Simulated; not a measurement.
System: rock-salt LaN. Method: r²SCAN-D4 (PAW).

Settings: plane-wave cutoff 500 eV, 14×14×14 k mesh, Fermi–Dirac smearing 0.05 eV, scalar-relativistic PAW data made under PBE.

Cell (relaxed at this level):

```xyz
2
Lattice="0.0000 2.6453 2.6453 2.6453 0.0000 2.6453 2.6453 2.6453 0.0000" Properties=species:S:1:pos:R:3 pbc="T T T"
La     0.0000     0.0000     0.0000
N      2.6453     2.6453     2.6453
```

Q: Give the computed band gap.

A: 
band gap: 0.16 eV (on the SCF k mesh)

Spin–orbit coupling is not included.

Static lattice: no zero-point or thermal effects.

It cost about 14 core-seconds (a rough figure) of CPU time.
